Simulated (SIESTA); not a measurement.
**One base run on BaTiO₃ (Amm2, 5 atoms in the cell) and variants with one or more settings moved**

```yaml
crystal:
  lattice:
    - [3.98280, 0.00000, 0.00000]
    - [0.00000, 2.83725, 2.84730]
    - [0.00000, -2.83725, 2.84730]
  atoms:
    - { symbol: Ba, position: [0.00000, 0.00000, 0.00000] }
    - { symbol: Ti, position: [0.50000, 0.51700, 0.51700] }
    - { symbol: O, position: [0.00000, 0.48900, 0.48900] }
    - { symbol: O, position: [0.50000, 0.50453, 0.99233] }
    - { symbol: O, position: [0.50000, 0.99233, 0.50453] }
```

Base run A: LDA PW92, numerical atomic orbitals TZP, PseudoDojo LDA standard norm-conserving potentials (rewritten from UPF to PSML) in SIESTA, self-consistent single point.

Its settings: XC.functional = LDA; XC.authors = PW92; potentials = PseudoDojo LDA standard; PAO.BasisSize = TZP; PAO.EnergyShift = 0.01 Ry; MeshCutoff = 400 Ry; kgrid.MonkhorstPack = 8 8 8 shifted by 0.5 0.5 0.5; OccupationFunction = MP; OccupationMPOrder = 0; ElectronicTemperature = 0.1 eV; MaxSCFIterations = 150; SCF.Mixer.Method = Pulay; SCF.Mixer.Weight = 0.1; SCF.Mixer.History = 6; SCF.DM.Tolerance = 1.0E-05.

The starting cell comes from a database of published, mostly measured structures (it also holds non-ambient and calculated ones), without a prior relaxation at this level. Values carry the incompleteness of an atom-centred basis. The basis of the alkali or alkaline-earth atoms may lack their empty d shell, which can raise the gap. In the base run, with a pressure of about -7 GPa the cell is away from its equilibrium volume at this level. The shifted mesh does not hold Γ, so a gap read on it misses any band edge there.

ΔF is the free energy per atom less that of run A. A dash stands where there is no value to compare (another energy zero or no entropy term, no result, no spin, no clean gap, or a mesh too coarse for one). Total energies depend on the basis size, the potentials, the functional and any Hubbard or dispersion term, so they are compared only between runs that share all of them.

```csv
run,change,ΔF (meV/atom),pressure (GPa),largest force (eV/Å),gap on the mesh (eV),basis size
A,base,0.00,-7.10,0.414,2.050,86
B,lattice scaled by 0.97; MeshCutoff: 400 Ry → 240 Ry,10.1,11.33,0.421,2.281,86
C,SCF.DM.Tolerance: 1.0E-05 → default; SCF.DM.Converge: default → false; SCF.H.Converge: default → false; SCF.FreeE.Converge: default → true; SCF.FreeE.Tolerance: default → 1.0E-08 eV,0.00,-7.10,0.414,2.050,86
D,MeshCutoff: 400 Ry → 160 Ry,0.49,-7.28,0.453,2.050,86
E,PAO.BasisSize: TZP → SZ,–,-15.77,0.772,1.916,27
F,Diag.Algorithm: default → QR,0.00,-7.10,0.414,2.050,86
```

Run B against A: The free energy goes up by 10.1 meV/atom, the pressure goes from -7.10 to 11.33 GPa, the largest force hardly changes (0.414 to 0.421 eV/Å) and the gap on the mesh goes from 2.050 to 2.281 eV.

Run E against A: The pressure goes from -7.10 to -15.77 GPa, the largest force goes from 0.414 to 0.772 eV/Å and the gap on the mesh goes from 2.050 to 1.916 eV.

Run D against A: The free energy stays essentially unchanged (within 1 meV/atom), the pressure goes from -7.10 to -7.28 GPa, the largest force goes from 0.414 to 0.453 eV/Å and the gap on the mesh stays at 2.050 eV.
